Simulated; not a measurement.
Base system: CdO in the rock salt structure (space group Fm-3m, No. 225; a = 4.706 Å).

Computed with DFT with r2SCAN, PAW potentials and a 500 eV plane-wave cutoff, no SOC.

Before the change:

The volume per atom comes out as 13.03 Å³.

Now apply this change: Ti takes the place of Cd on all its sites, then cell and atoms are relaxed.

Tabulated Pauling electronegativity and covalent radius: Cd 1.69, 1.44 Å; Ti 1.54, 1.60 Å.

Question: How does this affect the volume per atom?

Answer: The volume per atom shrinks by 3.39 Å³ to 9.64 Å³.

Stability against distortions was not tested. No Hubbard U is applied, and correlation can decide whether such a compound is a metal. All final runs are without spin polarisation.
